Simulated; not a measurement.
Input:

```
CELL_PARAMETERS angstrom
     -2.99027     2.99027     5.86455
      2.99027    -2.99027     5.86455
      2.99027     2.99027    -5.86455
ATOMIC_POSITIONS crystal
  Ag 0.75000 0.25000 0.50000
  Ag 0.00000 0.00000 0.00000
  In 0.25000 0.75000 0.50000
  In 0.50000 0.50000 0.00000
  Se 0.12334 0.12500 0.49834
  Se 0.62666 0.62500 0.50166
  Se 0.37500 0.87666 0.00166
  Se 0.87500 0.37334 0.99834
```

No spin polarisation.

Level of theory: PBEsol, no SOC. Settings: 8×8×8 k-points, 0.05 eV Fermi–Dirac smearing.

### Question
Predict the pressure and space group.

### Answer
- Pressure (mean of the normal stresses, compression positive) = 23.8 kbar
- Space group = I-42d (No. 122)

The cells carry an imposed strain or load. Whether these cells are dynamically stable was not tested. The cell was made from InAgSe₂ in the chalcopyrite structure (space group I-42d, No. 122) by this change: isotropic strain −1.32 %.
